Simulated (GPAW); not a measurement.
**Input and output of a self-consistent single point for ICl3 (P-1, 8 atoms in the cell) (GPAW)**

Method of the run: PBEsol, GPAW PAW datasets PBEsol (made by gpaw-setup) (plane waves; GPAW).

Input:

```python
from ase import Atoms
from ase.units import GPa
from gpaw import GPAW

atoms = Atoms(['I', 'I', 'Cl', 'Cl', 'Cl', 'Cl', 'Cl', 'Cl'],
              cell=[[5.480000, 0.000000, 0.000000],
                    [0.909970, 5.637025, 0.000000],
                    [1.633528, 2.348648, 7.890246]],
              scaled_positions=[[0.186100, 0.000000, 0.186100],
                                [0.813900, 0.000000, 0.813900],
                                [0.871900, 0.724700, 0.135000],
                                [0.128100, 0.275300, 0.865000],
                                [0.206900, 0.728100, 0.464400],
                                [0.793100, 0.271900, 0.535600],
                                [0.540200, 0.728300, 0.795800],
                                [0.459800, 0.271700, 0.204200]],
              pbc=True)

calc = GPAW(mode={'name': 'pw', 'ecut': 550},
            xc='PBEsol',
            kpts={'size': (4, 4, 3), 'gamma': True},
            occupations={'name': 'fermi-dirac', 'width': 0.1},
            nbands=-12,
            convergence={'density': 1e-05, 'energy': 1e-05},
            symmetry={'symmorphic': False, 'tolerance': 0.0005},
            maxiter=120,
            txt='-')

atoms.calc = calc

energy = atoms.get_potential_energy()
print('Energy (eV):', round(energy, 6))
forces = atoms.get_forces()
print('Forces (eV/Ang):')
print(forces.round(5))
stress = atoms.get_stress()
print('Stress (GPa, Voigt):', (stress / GPa).round(4))
```

The program printed (abridged):

```
Input parameters:
  convergence: {density: 1e-05,
                energy: 1e-05}
  kpts: {gamma: True,
         size: (4, 4, 3)}
  maxiter: 120
  mode: {ecut: 550,
         name: pw}
  nbands: -12
  occupations: {name: fermi-dirac,
                width: 0.1}
  symmetry: {symmorphic: False,
             tolerance: 0.0005}
  xc: PBEsol

species:
  I:
    name: Iodine
    Z: 53.0
    valence: 7
    core: 46
    charge: 0.0
    file: I.PBEsol.gz

    # Using partial waves for I as LCAO basis

  Cl:
    name: Chlorine
    Z: 17.0
    valence: 7
    core: 10
    charge: 0.0
    file: Cl.PBEsol.gz

    # Using partial waves for Cl as LCAO basis

Reference energy: -462136.625702  # eV

Spin-paired calculation

Convergence criteria:
 Maximum [total energy] change in last 3 cyles: 1e-05 eV / valence electron
 Maximum integral of absolute [dens]ity change: 1e-05 electrons / valence electron
 Maximum integral of absolute [eigenst]ate change: 4e-08 eV^2 / valence electron
 Maximum number of scf [iter]ations: 120

Symmetries present (total): 2
Symmetries with fractional translations: 0
48 k-points: 4 x 4 x 3 Monkhorst-Pack grid + [1/8,1/8,0.000000]
26 k-points in the irreducible part of the Brillouin zone
       k-points in crystal coordinates                weights
   0:     0.00000000    0.00000000    0.00000000          1/48
   1:     0.00000000    0.00000000    0.33333333          2/48
   2:     0.00000000    0.25000000   -0.33333333          2/48
   [... 7 lines left out ...]
          ...
  25:     0.50000000    0.50000000    0.33333333          2/48

Wave functions: Plane wave expansion
  Cutoff energy: 550.000 eV
  Number of coefficients (min, max): 7106, 7176
  Pulay-stress correction: 0.000000 eV/Ang^3 (de/decut=0.000000)

Occupation numbers: Fermi-Dirac:
  width: 0.1000  # eV

Eigensolver

Densities:
  Coarse grid: 30*32*48 grid
  Fine grid: 60*64*96 grid
  Total Charge: 0.000000

Density mixing:
  Method: separate
  Backend: pulay
  Linear mixing parameter: 0.05
  old densities: 5
  Damping of long wavelength oscillations: 50

Hamiltonian:
  XC and Coulomb potentials evaluated on a 60*64*96 grid
  External potential:
    NoExternalPotential

XC parameters: PBEsol with 2 nearest neighbor stencil

Number of atoms: 8
Number of atomic orbitals: 32
Number of bands in calculation: 40
Number of valence electrons: 56
Bands to converge: occupied

Density initialized from atomic densities
  32 bands from LCAO basis set
  8 bands from random numbers

Atomic positions and initial magnetic moments

Positions:
   0 I      1.323828    0.437083    1.468375    ( 0.0000,  0.0000,  0.0000)
   1 I      5.789700    1.911565    6.421871    ( 0.0000,  0.0000,  0.0000)
   2 Cl     5.657994    4.402219    1.065183    ( 0.0000,  0.0000,  0.0000)
   3 Cl     2.365504    3.583454    6.825063    ( 0.0000,  0.0000,  0.0000)
   4 Cl     2.554972    5.195030    3.664230    ( 0.0000,  0.0000,  0.0000)
   5 Cl     5.468526    2.790643    4.226016    ( 0.0000,  0.0000,  0.0000)
   6 Cl     4.922989    5.974499    6.279058    ( 0.0000,  0.0000,  0.0000)
   7 Cl     3.100509    2.011174    1.611188    ( 0.0000,  0.0000,  0.0000)

Unit cell:
           periodic     x           y           z      points  spacing
  1. axis:    yes    5.480000    0.000000    0.000000    30     0.1782
  2. axis:    yes    0.909970    5.637025    0.000000    32     0.1688
  3. axis:    yes    1.633528    2.348648    7.890246    48     0.1644

  Lengths:   5.480000   5.710000   8.392886
  Angles:   72.104672  78.776747  80.830001

Effective grid spacing dv^(1/3) = 0.1742

     iter     time        total  log10-change:
                         energy   eigst   dens
iter:   1 --:--:--   -19.269790
iter:   2 --:--:--   -18.686731   -1.64  -1.04
iter:   3 --:--:--   -16.942619   -1.55  -1.09
iter:   4 --:--:--   -16.882502   -2.48  -1.35
iter:   5 --:--:--   -16.780155   -2.06  -1.41
iter:   6 --:--:--   -16.733300   -2.88  -1.76
iter:   7 --:--:--   -16.710849   -3.27  -1.99
iter:   8 --:--:--   -16.713543   -3.97  -2.24
iter:   9 --:--:--   -16.708736   -3.52  -2.29
iter:  10 --:--:--   -16.708495   -4.50  -2.73
iter:  11 --:--:--   -16.708390c  -5.98  -2.93
iter:  12 --:--:--   -16.708250c  -5.02  -2.97
iter:  13 --:--:--   -16.708354c  -5.16  -3.16
iter:  14 --:--:--   -16.708217c  -5.07  -3.14
iter:  15 --:--:--   -16.708212c  -6.63  -3.43
iter:  16 --:--:--   -16.708214c  -7.17  -3.60
iter:  17 --:--:--   -16.708212c  -6.81  -3.67
iter:  18 --:--:--   -16.708213c  -7.49c -4.04
iter:  19 --:--:--   -16.708212c  -8.54c -4.21
iter:  20 --:--:--   -16.708212c  -7.59c -4.30
iter:  21 --:--:--   -16.708212c  -8.77c -4.56
iter:  22 --:--:--   -16.708212c  -9.84c -4.67
iter:  23 --:--:--   -16.708212c  -9.20c -4.69
iter:  24 --:--:--   -16.708212c  -9.07c -4.76
iter:  25 --:--:--   -16.708212c  -9.53c -4.91
iter:  26 --:--:--   -16.708212c -10.21c -5.21c

Converged after 26 iterations.

Dipole moment: (0.000000, 0.000000, 0.000000) |e|*Ang

Energy contributions relative to reference atoms: (reference = -462136.625702)

Kinetic:         +8.900001
Potential:       -6.042291
External:        +0.000000
XC:             -19.792637
Entropy (-ST):   -0.000300
Local:           +0.226864
SIC:             +0.000000
--------------------------
Free energy:    -16.708362
Extrapolated:   -16.708212

Showing only first 2 kpts
 Kpt  Band  Eigenvalues  Occupancy
  0    26      0.66066    2.00000
  0    27      0.78909    2.00000
  0    28      3.43015    0.00000
  0    29      3.93496    0.00000

  1    26      0.62762    2.00000
  1    27      0.96695    1.99998
  1    28      3.25578    0.00002
  1    29      3.51618    0.00000

Fermi level: 2.12148

Gap: 1.507 eV
Transition (v -> c):
  (s=0, k=20, n=27, [0.50, 0.00, 0.33]) -> (s=0, k=13, n=28, [0.25, 0.25, -0.33])
Direct/indirect transitions are different
Direct gap: 1.657 eV
Transition at: (s=0, k=20, n=27, [0.50, 0.00, 0.33])
Energy (eV): -16.708212

Forces in eV/Ang:
  0 I    -0.25207   -0.09629   -0.06941
  1 I     0.25207    0.09629    0.06941
  2 Cl   -0.07434   -0.12423    0.01285
  3 Cl    0.07434    0.12423   -0.01285
  4 Cl    0.02284   -0.03429    0.01298
  5 Cl   -0.02284    0.03429   -0.01298
  6 Cl   -0.20920   -0.18950    0.00576
  7 Cl    0.20920    0.18950   -0.00576

Stress tensor:
    -0.004201    -0.002875     0.000525
    -0.002875    -0.004556     0.000336
     0.000525     0.000336    -0.000090
Stress (GPa, Voigt): [-0.6731 -0.73   -0.0144  0.0539  0.0841 -0.4607]
```

The run converged in 26 iterations. GPAW prints stress with tension positive.

The starting cell comes from a database of published, mostly measured structures (it also holds non-ambient and calculated ones), without a prior relaxation at this level. Spin-orbit coupling is off. The log's line on a gap gives a spacing of levels on this mesh, which the program prints for metals too.

Cost on one core of a shared machine: roughly 4 min.
